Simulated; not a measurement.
Rh: point defects

Consider a 12-atom supercell of Rh in the fcc (Cu type) structure (space group Fm-3m, No. 225) at its relaxed geometry.

```
CELL_PARAMETERS angstrom
      0.00000     3.83026     3.83026
      3.83026    -3.83026     3.83026
      3.83026     3.83026     0.00000
ATOMIC_POSITIONS crystal
  Rh 0.00000 0.00000 0.00000
  Rh 0.00000 0.00000 0.50000
  Rh 0.16667 0.33333 0.16667
  Rh 0.16667 0.33333 0.66667
  Rh 0.33333 0.66667 0.33333
  Rh 0.33333 0.66667 0.83333
  Rh 0.50000 0.00000 0.00000
  Rh 0.50000 0.00000 0.50000
  Rh 0.66667 0.33333 0.16667
  Rh 0.66667 0.33333 0.66667
  Rh 0.83333 0.66667 0.33333
  Rh 0.83333 0.66667 0.83333
```

One neutral defect a cell, atoms relaxed at fixed cell. The C atom started near the centre of the empty Rh site and moved far off it as it relaxed.

All numbers come from PBE, spin-orbit coupling left out, earlier PAW set.

```json
[
 {"case": "perfect supercell", "pressure": "0.0 GPa", "largest displacement of a host atom from its site in the perfect cell": "–"},
 {"case": "H interstitial (started 1.92 Å from the nearest host atom), symmetric start", "pressure": "3.9 GPa", "largest displacement of a host atom from its site in the perfect cell": "0.03 Å"},
 {"case": "Bi on a Rh site, symmetric start", "pressure": "13.9 GPa", "largest displacement of a host atom from its site in the perfect cell": "0.06 Å"},
 {"case": "Li interstitial (started 1.92 Å from the nearest host atom)", "pressure": "17.3 GPa", "largest displacement of a host atom from its site in the perfect cell": "?"},
 {"case": "C on a Rh site", "pressure": "?", "largest displacement of a host atom from its site in the perfect cell": "0.36 Å"}
]
```

### Question
What belongs in the blanks?

### Answer

- Li interstitial (started 1.92 Å from the nearest host atom), largest displacement of a host atom from its site in the perfect cell: 0.16 Å
- C on a Rh site, pressure: -1.9 GPa

In so small a cell the defect repeats every few ångströms: this is an ordered compound, not a dilute defect. Defects with a symmetric start kept the site's symmetry and may sit on a saddle; the others started slightly shaken. All final runs are without spin polarisation. An odd electron count without spin: Rh12H, LiRh12 and Rh11C.
